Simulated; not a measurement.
The structure below was relaxed with PBEsol, PAW, 420 eV (no spin-orbit coupling), earlier PAW set.

Space group Pm-3m (No. 221); a = b = c = 2.823 Å, α = β = γ = 90.00°

```tsv
atom	site	symmetry	x	y	z
Al	1a	m-3m	0.0000	0.0000	0.0000
Co	1b	m-3m	0.5000	0.5000	0.5000
```

Write out a cell with all atoms.


```
AlCo
1.0
    2.82258     0.00000     0.00000
    0.00000     2.82258     0.00000
    0.00000     0.00000     2.82258
Al Co
1 1
Direct
  0.00000   0.00000   0.00000
  0.50000   0.50000   0.50000
```
This is the conventional cell.

Stability against distortions was not tested. Starting moments died away, wholly or in part, for Fe → Al; another magnetic solution may exist. The final runs are not spin-polarised. The cell was made from FeCo by this change: Fe → Al.
